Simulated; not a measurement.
Given:

```yaml
crystal:
  lattice:
    - [0.02460, 2.37407, 2.33644]
    - [2.37407, 0.02460, 2.33644]
    - [2.39868, 2.39868, 0.00000]
  atoms:
    - { symbol: B, position: [0.00111, 0.00111, 0.99889] }
    - { symbol: As, position: [0.24889, 0.24889, 0.25111] }
```

All values below come from PBE with spin-orbit coupling, rigid bands (plane waves, PAW). Condition of this run: biaxial stress in (110) of 6.4 GPa (compression positive) (the target of the relaxation). How the cell was made: cell and atoms relaxed with PBEsol, then loaded as said.

Task: Predict the electron conductivity mass (n e² τ/σ) at 300 K, by direction if it differs.

Result: 0.23 (x), 0.23 (y), 1.64 (z) mₑ.

Task: Predict the hole conductivity mass (n e² τ/σ) at 300 K, by direction if it differs.

Result: 0.32 (x), 0.32 (y), 0.36 (z) mₑ.

Task: And the band gap?

Result: 0.83 eV at this level; semilocal functionals usually fall short of the measured gap.

Rigid bands, one relaxation time for all states, no polarons. The masses are from the diagonal elements of σ along Cartesian x, y and z, at low doping. Under this stress σ also has an xy element, so x and y aren't principal axes: the masses along [110] and [1-10] differ from each other, though those along x and y are equal. Geometry: cell and atoms relaxed with PBEsol.
